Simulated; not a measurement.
```
CELL_PARAMETERS angstrom
     -0.00594     0.00000     5.77290
      5.86143     0.00000    -0.00603
      0.00000     8.21449     0.00000
ATOMIC_POSITIONS crystal
  Sr 0.00764 0.53046 0.25000
  Ca 0.99109 0.45569 0.75000
  Sr 0.50550 0.96692 0.75000
  Sr 0.49017 0.03759 0.25000
  Zr 0.00022 0.99817 0.99802
  Zr 0.49914 0.50057 0.99737
  Zr 0.49914 0.50057 0.50263
  Zr 0.00022 0.99817 0.50198
  O  0.21390 0.28595 0.45669
  O  0.79633 0.70444 0.55301
  O  0.71290 0.21325 0.54065
  O  0.29317 0.79210 0.46283
  O  0.29317 0.79210 0.03717
  O  0.71290 0.21325 0.95935
  O  0.79633 0.70444 0.94699
  O  0.21390 0.28595 0.04331
  O  0.92173 0.97306 0.25000
  O  0.07701 0.04212 0.75000
  O  0.40053 0.51754 0.75000
  O  0.57500 0.48767 0.25000
```

Levels used, each named beside its values: PBE (plane waves to 420 eV, PAW); HSE06 (plane waves to 420 eV, PAW). Geometries and values that name no level are of the first. Scalar-relativistic, without spin–orbit coupling; PBE gaps are too small against experiment. Its k-point mesh 4×4×3, Fermi–Dirac width 0.01 eV. HSE06 ran on meshes of its own (3×3×2); its edges and gaps are taken over the mesh and over extra points off it, mostly where PBE has its edges.

Problem. Give the composition and order of this alloy cell, and its volume, bond lengths and gap.

Solution. A 20-atom cell of (Ca,Sr)ZrO3 started in the GdFeO3-type perovskite structure, site fractions Ca 0.250, Sr 0.750, short-range order -0.33 in the first shell of the mixed sites (0 is random, a negative value favours unlike neighbours), space group Pm at the end.
The volume per atom comes out as 13.90 Å³. The Sr–Zr bonds is 3.568 Å on average, from 3.406 to 3.771 (24), the O–Sr bonds comes out as 2.707 Å on average, from 2.510 to 2.954 (24) and the O–Zr bonds comes out as 2.115 Å on average, from 2.101 to 2.129 (24). The Ca–O bonds is 2.635 Å on average, from 2.391 to 2.908 (8), the PBE gap over the mesh and listed points off it is 3.79 eV and the HSE06 gap (3×3×2 mesh) comes out as 5.33 eV.
